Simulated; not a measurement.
Reference: GaSb (F-43m), r2SCAN with spin-orbit coupling, rigid bands (plane waves, PAW); axes and stresses refer to this cell.

```
GaSb
1.0
    0.00000     3.05585     3.05585
    3.05585     0.00000     3.05585
    3.05585     3.05585     0.00000
Ga Sb
1 1
Direct
  0.00000   0.00000   0.00000
  0.25000   0.25000   0.25000
```

- hole conductivity mass = 0.29 mₑ
- Seebeck coefficient, p-type 1e19 cm⁻³ = 192 μV/K
- band gap = 0.28 eV

Change: biaxial stress in (111) of 0.9 GPa (compression positive). What happens to hole conductivity mass, Seebeck coefficient, p-type 1e19 cm⁻³, band gap?

hole conductivity mass falls to 0.23 mₑ; Seebeck coefficient, p-type 1e19 cm⁻³ decreases to 179 μV/K; band gap increases to 0.33 eV.

Change: biaxial stress in (111) of 2.7 GPa (compression positive). What happens to hole conductivity mass, Seebeck coefficient, p-type 1e19 cm⁻³, band gap?

hole conductivity mass falls to 0.143 mₑ; Seebeck coefficient, p-type 1e19 cm⁻³ shrinks to 130 μV/K; band gap grows to 0.34 eV.

Change: hydrostatic pressure of 0.9 GPa (compression positive). What happens to hole conductivity mass, Seebeck coefficient, p-type 1e19 cm⁻³, band gap?

hole conductivity mass shrinks to 0.28 mₑ; Seebeck coefficient, p-type 1e19 cm⁻³ moves little, to 191 μV/K; band gap rises to 0.41 eV.

Change: hydrostatic pressure of 3.6 GPa (compression positive). What happens to hole conductivity mass, Seebeck coefficient, p-type 1e19 cm⁻³, band gap?

hole conductivity mass shrinks to 0.25 mₑ; Seebeck coefficient, p-type 1e19 cm⁻³ moves little, to 187 μV/K; band gap grows to 0.63 eV.

Change: hydrostatic pressure of 5.4 GPa (compression positive). What happens to hole conductivity mass, Seebeck coefficient, p-type 1e19 cm⁻³, band gap?

hole conductivity mass decreases to 0.24 mₑ; Seebeck coefficient, p-type 1e19 cm⁻³ shrinks to 185 μV/K; band gap increases to 0.69 eV.

Change: uniaxial stress along [001] of 0.9 GPa (compression positive). What happens to hole conductivity mass, Seebeck coefficient, p-type 1e19 cm⁻³, band gap?

hole conductivity mass shrinks to 0.21 mₑ; Seebeck coefficient, p-type 1e19 cm⁻³ drops to 167 μV/K; band gap moves little, to 0.27 eV.

Masses are for dilute carriers at 300 K, harmonic means over directions unless an axis is named. Seebeck coefficients are for the stated density at 300 K, with one relaxation time for all states and whether or not that doping can be reached. Stresses and pressures are the targets of the relaxation.  The structure type is held under load, also where the real crystal would transform.
